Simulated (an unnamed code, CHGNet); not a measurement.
## C11b WSi2: properties by level of theory

Reference values: lattice constant a 3.214 Å (measured, temperature not stated, no zero-point or thermal correction; as tabulated in Pavlosiuk et al. (2022), arXiv:2202.05362); lattice parameter c 7.831 Å (measured, temperature not stated, no zero-point or thermal correction; as tabulated in Pavlosiuk et al. (2022), arXiv:2202.05362).

```
level (code)            lattice parameter a (Å)  lattice parameter c (Å)
----------------------  -----------------------  -----------------------
CHGNet-r²SCAN (CHGNet)                    3.203                    7.842
PBE (unnamed code)                              3.229                    7.867
RPBE (unnamed code)                             3.243                    7.897
PBEsol-D3(BJ) (unnamed code)                    3.170                    7.753
HSE06 (unnamed code)                            3.205                    7.800
```

Differences from the reference values (errors of the level alone only where the reference is corrected to a static lattice):

```
level          lattice constant a (%)  lattice parameter c (%)
-------------  ----------------------  -----------------------
CHGNet-r²SCAN                   -0.34                    +0.14
PBE                             +0.47                    +0.46
RPBE                            +0.90                    +0.84
PBEsol-D3(BJ)                   -1.37                    -1.00
HSE06                           -0.28                    -0.40
```

Nearest: lattice constant a, not ranked (reference at room or unstated temperature); lattice parameter c, not ranked (reference at room or unstated temperature).

Machine-learned potentials (CHGNet-r²SCAN) are trained on DFT data, which may include these solids.

Caveats: hybrids on metals are sensitive to the k mesh and can open a false gap (HSE06). The unnamed code's density-functional and Hartree–Fock values are scalar-relativistic unless marked +SOC, with PAW data made under PBE.

Differences are worked out from the printed values.

The computed numbers hold no vibrational or temperature effects.

The unnamed code is a quantum-chemistry and plane-wave program.
